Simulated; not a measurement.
A working input for the (101) slab of FeS (cut from a parent of space group no. 129; 16 atoms in the cell) (DFT, PBE, plane waves, default PAW files):

Input:
```yaml
crystal:
  lattice:
    - [3.59245000, 0.00000000, 0.00000000]
    - [0.00000000, 6.37658900, 0.00000000]
    - [0.00000000, 0.00000000, 23.18340000]
  atoms:
    - { symbol: Fe, position: [0.50000000, 0.66639800, 0.35711800] }
    - { symbol: Fe, position: [0.00000000, 0.82509800, 0.29310200] }
    - { symbol: Fe, position: [0.50000000, 0.34900000, 0.48514000] }
    - { symbol: Fe, position: [0.00000000, 0.50769900, 0.42112900] }
    - { symbol: Fe, position: [0.50000000, 0.03160200, 0.61316700] }
    - { symbol: Fe, position: [0.00000000, 0.19030100, 0.54915600] }
    - { symbol: Fe, position: [0.50000000, 0.71420400, 0.74119400] }
    - { symbol: Fe, position: [0.00000000, 0.87290300, 0.67717800] }
    - { symbol: S, position: [0.00000000, 0.14222900, 0.25880600] }
    - { symbol: S, position: [0.50000000, 0.66666600, 0.26338700] }
    - { symbol: S, position: [0.00000000, 0.82483000, 0.38683300] }
    - { symbol: S, position: [0.50000000, 0.34926700, 0.39141400] }
    - { symbol: S, position: [0.00000000, 0.50743200, 0.51485500] }
    - { symbol: S, position: [0.50000000, 0.03186900, 0.51944100] }
    - { symbol: S, position: [0.00000000, 0.19003400, 0.64288200] }
    - { symbol: S, position: [0.50000000, 0.71447100, 0.64746800] }
basis:
  ecutwfc: 420.0 eV
kpoints:
  mp_grid: { grid: [6, 4, 1] }
hamiltonian:
  xc: pbe
  pseudopotentials: { kind: paw }
scf:
  occupations: { method: gaussian, width: 0.1 eV }
output:
  forces: true
  eigenvalues: true
  stress: true
```

The run converged in 15 iterations: free energy E − TS (on the zero of these files) -43061.7853 eV; Fermi level (on the code's own zero) 2.58 eV; pressure averaged over the cell with its vacuum -1.94 GPa; largest force (vector length) 2.388 eV/Å. Each of these slips is then made, one at a time:

(1)
```diff
-kpoints:
-  mp_grid: { grid: [6, 4, 1] }
```

(2)
```diff
+efield:
+  axis: 1
+  dipole_correction: true
-  stress: true
```

Q: Predict the outcome of each change.

A: 
(1) No k-points given. The program stopped before any SCF iteration, with the message: Error: YAML parse error: missing field `kpoints`.

(2) A dipole correction along a periodic direction. The run converged in 17 iterations without an error; against the sound input the free energy rises by 2.8 meV/atom and the largest force goes from 2.388 to 2.462 eV/Å.

The starting cell comes from a database of computed structures (which also holds hypothetical and non-ambient phases and stackings), without a prior relaxation at this level. The slab is cut from that crystal, and its faces are unrelaxed. Spin polarisation is off, so a magnetic state, if there is one, cannot be reached. In the base run, forces exceed 1 eV/Å.

Left out of this page: 4 runs of the series outside the window shown, repeating another row's setting, or not comparable.
